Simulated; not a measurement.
**HfO2: pressure series**

Consider HfO2 (space group P2_1/c, No. 14; a = 5.1617 Å, b = 5.2125 Å, c = 5.3528 Å, α = 90.00°, β = 99.66°, γ = 90.00°).

Cell and atoms are relaxed at each pressure.

Levels (PAW, earlier PAW set): PBE (420 eV, scalar-relativistic without spin-orbit coupling); PBEsol (420 eV, no spin-orbit coupling).

The base cell above is that of PBE; each level relaxes its own structures.

```json
[
 {"case": "pressure 0.9 GPa", "volume per atom, PBE": "11.78 Å³", "volume per atom, PBEsol": "___"},
 {"case": "pressure 2.1 GPa", "volume per atom, PBE": "11.70 Å³", "volume per atom, PBEsol": "___"},
 {"case": "pressure 4.5 GPa", "volume per atom, PBE": "11.55 Å³", "volume per atom, PBEsol": "11.14 Å³"},
 {"case": "pressure 9 GPa", "volume per atom, PBE": "11.24 Å³", "volume per atom, PBEsol": "10.83 Å³"},
 {"case": "pressure 15 GPa", "volume per atom, PBE": "10.85 Å³", "volume per atom, PBEsol": "___"},
 {"case": "pressure 22.5 GPa", "volume per atom, PBE": "10.42 Å³", "volume per atom, PBEsol": "10.06 Å³"},
 {"case": "pressure 30 GPa", "volume per atom, PBE": "10.02 Å³", "volume per atom, PBEsol": "9.55 Å³"}
]
```

Task: Some entries are withheld; estimate them.

Result: 
- pressure 0.9 GPa, volume per atom, PBEsol: 11.37 Å³
- pressure 2.1 GPa, volume per atom, PBEsol: 11.30 Å³
- pressure 15 GPa, volume per atom, PBEsol: 10.47 Å³

PBE lies above PBEsol in every row, by 0.36 Å³ to 0.47 Å³. They put the cases in the same order.

Load acts through the strain it causes; cell and atoms are relaxed under it. Stability against distortions was not tested. No other phases were tried under pressure. Under PBEsol the structure jumps between 22.5 GPa and 30 GPa to a nearly orthorhombic cell, which widens the gap to PBE in the last row; under PBE it changes smoothly and is still clearly monoclinic at 30 GPa.
